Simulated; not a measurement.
Stackings of Mg-slab on MoSe2

Shifts are of the upper layer in fractions of its own cell; each row is held in its registry by symmetry or ends near it. The vacuum step is the top level less the bottom one. Sheets (MoSe2 trigonal-prismatic (1H); layers strained to one cell).

Level for all geometries and values: PBE+D3(BJ) (plane waves to 420 eV, PAW). Scalar-relativistic, without spin–orbit coupling; the runs are not spin-polarised. A dipole correction is on.

| registry and contact | space group | spacing (Å) | energy over the lowest (meV/Å²) | vacuum step (eV) |
|---|---|---|---|---|
| antiparallel, shifted by (1/3,2/3), started at 2.9 Å; facing atoms over hollows or bridges | P3m1 | 2.35 | 5.7 | -0.64 |
| antiparallel, shifted by (2/3,1/3), started at 2.9 Å; facing atoms over hollows or bridges | P3m1 | 2.27 | 2.8 | -0.61 |
| parallel, no shift, started at 2.9 Å; facing atoms over hollows or bridges | P3m1 | 2.33 | 7.4 | -0.63 |
| parallel, shifted by (1/3,2/3), started at 2.9 Å; facing Mg atop Se | P3m1 | 2.71 | 2.3 | -0.56 |
| parallel, shifted by (2/3,1/3), started at 2.9 Å; facing atoms over hollows or bridges | P3m1 | 2.29 | 0.0 | -0.62 |
